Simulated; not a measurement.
Seebeck coefficient (μV/K, mean over directions) of n-type Si (Fd-3m) against carrier density, PBEsol, rigid bands. Computed gap 0.46 eV; densities at which minority carriers matter at this gap, or further valleys turn the trend, are left out. Conductivity mass 0.28 mₑ (harmonic mean over directions), N_c = 2.9e19 cm⁻³ at 300 K.

```json
[
 {"electron density": "1e17 cm⁻³", "300 K": "-703"},
 {"electron density": "1e18 cm⁻³", "300 K": "?"},
 {"electron density": "3e18 cm⁻³", "300 K": "-410"},
 {"electron density": "1e19 cm⁻³", "300 K": "-309"},
 {"electron density": "3e19 cm⁻³", "300 K": "-220"},
 {"electron density": "1e20 cm⁻³", "300 K": "?"},
 {"electron density": "3e20 cm⁻³", "300 K": "?"},
 {"electron density": "1e21 cm⁻³", "300 K": "-47"}
]
```

Question: What belongs in the gaps?

Answer: 
- 1e18 cm⁻³, 300 K: -504
- 1e20 cm⁻³, 300 K: -134
- 3e20 cm⁻³, 300 K: -80

Rigid bands with a gap fixed in temperature, one relaxation time for all states, no polarons or phonon drag, and whether or not such doping can be reached. Spin-orbit coupling is left out.
